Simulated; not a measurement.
# What uniaxial strain ε_zz = +3.00 % does to WSe2

Start from WSe2 (space group P6_3/mmc, No. 194; a = 3.279 Å, c = 12.786 Å; layered, stacked along the Cartesian z axis). Axes: x lies along a and z along c of the hexagonal cell.

The change: uniaxial strain ε_zz = +3.00 %, all other strain components held at zero, atoms relaxed at fixed cell.

All numbers come from PBE-D3(BJ), no spin-orbit coupling. Settings: 12×12×3 k-points, 0.05 eV Fermi–Dirac smearing.

The volume per atom goes up by 0.60 Å³ (19.84 Å³ → 20.44 Å³) and the shortest interatomic distance grows by 0.003 Å to 2.537 Å. The energy goes up by 3.1 meV/atom and the pressure (mean of the normal stresses, compression positive) goes from zero to -0.67 GPa. The band gap grows by 0.15 eV to 1.02 eV and the gap character remains indirect, Γ → K–Γ (47 % along). The smallest direct gap grows by 0.036 eV, from 1.57 eV to 1.60 eV and the hole mass goes from 1.3 mₑ along c, 0.70 mₑ across (at Γ) to 1.0 mₑ along z, 0.89 mₑ across (at Γ). The valence-band top at Γ (three highest levels, from the VBM) goes from 0.00, -0.96, -1.20 eV to 0.00, -1.07, -1.14 eV and the largest internal atomic displacement amounts to 0.046 Å. The stress (xx, yy, zz, yz, xz, xy; compression positive) comes out as (-0.26, -0.26, -1.48, 0.00, 0.00, 0.00) GPa.

With W present, leaving out spin-orbit coupling can change the band edges. Masses are band curvatures over ±0.01 Å⁻¹ around the edge. Whether these cells are dynamically stable was not tested.
